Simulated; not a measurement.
**TiSi2, response to strain**

Consider TiSi$_{2}$ (space group Cmcm, No. 63; a = 3.546 Å, b = 13.563 Å, c = 3.580 Å). Axes: x, y, z lie along a, b, c of the conventional cell.

Strains are applied to the cell and any free atomic positions relax; under biaxial strain the out-of-plane vector relaxes too; under stress the whole cell relaxes.

Calculations: PBE, without spin-orbit coupling.

Notes on the quantities. pressure: mean of the normal stresses, compression positive.

```json
[
 {"change": "base", "pressure": "0.0 GPa", "shortest interatomic distance": "2.404 Å"},
 {"change": "biaxial strain −2.91 %, plane normal [001], relaxed out of plane", "pressure": "5.4 GPa", "shortest interatomic distance": "2.407 Å"},
 {"change": "biaxial strain +1.24 %, plane normal [001], relaxed out of plane", "pressure": "-1.9 GPa", "shortest interatomic distance": "2.405 Å"},
 {"change": "biaxial strain +1.67 %, plane normal [001], relaxed out of plane", "pressure": "-2.6 GPa", "shortest interatomic distance": "2.406 Å"},
 {"change": "uniaxial strain ε_xx = −2.68 %", "pressure": "4.2 GPa", "shortest interatomic distance": "2.395 Å"},
 {"change": "uniaxial strain ε_yy = −0.46 %", "pressure": "…", "shortest interatomic distance": "2.403 Å"},
 {"change": "uniaxial strain ε_zz = +4.30 %", "pressure": "-5.8 GPa", "shortest interatomic distance": "2.446 Å"},
 {"change": "uniaxial stress, 2 GPa tension along z", "pressure": "–", "shortest interatomic distance": "2.410 Å"},
 {"change": "tensor shear ε_yz = +0.42 %", "pressure": "0.0 GPa", "shortest interatomic distance": "2.397 Å"},
 {"change": "tensor shear ε_xy = −0.35 %", "pressure": "0.0 GPa", "shortest interatomic distance": "2.404 Å"}
]
```

Task: Some entries are withheld; estimate them.

Result: 
- uniaxial strain ε_yy = −0.46 %, pressure: 0.5 GPa

Without a gap, meshes like the base's 14×14×13 leave anisotropic stresses uncertain by several tenths of a GPa, and small strain energies with them. Stability under load was not tested beyond the relaxation. All final runs are without spin polarisation.
